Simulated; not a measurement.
Where the default PAW files enter, the runs use the earlier of the program's two default sets.

```
CELL_PARAMETERS angstrom
      4.16884     0.00000     0.00000
      0.00000     6.77962     0.00000
      2.08442     0.00000     3.61032
ATOMIC_POSITIONS crystal
  Cd 0.66667 0.49978 0.66667
  Cd 0.33333 0.99978 0.33333
  S  0.66667 0.12322 0.66667
  S  0.33333 0.62322 0.33333
```

Space group of this cell: P6_3mc, wurtzite. The cell is taken as given.

All values below come from r2SCAN (plane waves, PAW).

The current runs along the normal of the first two printed vectors; no spin-orbit coupling. Scaled by the factor s: all lengths (ions clamped). Meshes 8×6×8 and 8×6 across the current in all rows.

```tsv
s	mean pressure (GPa)	band gap (eV)
0.98	3.9	?
1.00	-0.2	1.62
1.02	-3.3	1.47
```

**Question.** Take the slope of the band gap against ln s from the two given rows, extrapolate to s = 0.98, and say what the run there gives.

**Answer.** Slope = (1.47 − 1.62) / ln 1.02 = -7.57 eV. The line gives 1.62 + (-7.57) × ln 0.98 = 1.77 eV. The run gives 1.76 eV, which agrees with the line within the rounding of the gaps.
